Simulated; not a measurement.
A structure of Be 8H (hcchchhc) (a stacking that need not occur in nature) off equilibrium:

```
CELL_PARAMETERS angstrom
      2.23241     0.00000     0.00000
     -1.11620     1.93332     0.00000
      0.00000     0.00000    14.58201
ATOMIC_POSITIONS crystal
  Be 0.00000 0.00000 0.00000
  Be 0.66667 0.33333 0.12500
  Be 0.33333 0.66667 0.25000
  Be 0.00000 0.00000 0.37500
  Be 0.33333 0.66667 0.50000
  Be 0.66667 0.33333 0.62500
  Be 0.33333 0.66667 0.75000
  Be 0.66667 0.33333 0.87500
```

Method: PBE (plane waves to 420 eV, PAW). No spin–orbit coupling. Its k-point mesh 21×21×3, Fermi–Dirac width 0.05 eV.

What forces act on the atoms (eV/Å, in the order given), and what is the pressure?


```json
[
 {"atom": "Be1", "Fx": "0.000", "Fy": "0.000", "Fz": "-0.002"},
 {"atom": "Be2", "Fx": "0.000", "Fy": "0.000", "Fz": "-0.129"},
 {"atom": "Be3", "Fx": "0.000", "Fy": "0.000", "Fz": "0.129"},
 {"atom": "Be4", "Fx": "0.000", "Fy": "0.000", "Fz": "0.002"},
 {"atom": "Be5", "Fx": "0.000", "Fy": "0.000", "Fz": "-0.022"},
 {"atom": "Be6", "Fx": "0.000", "Fy": "0.000", "Fz": "0.117"},
 {"atom": "Be7", "Fx": "0.000", "Fy": "0.000", "Fz": "-0.117"},
 {"atom": "Be8", "Fx": "0.000", "Fy": "0.000", "Fz": "0.022"}
]
```

Pressure: 0.32 GPa.
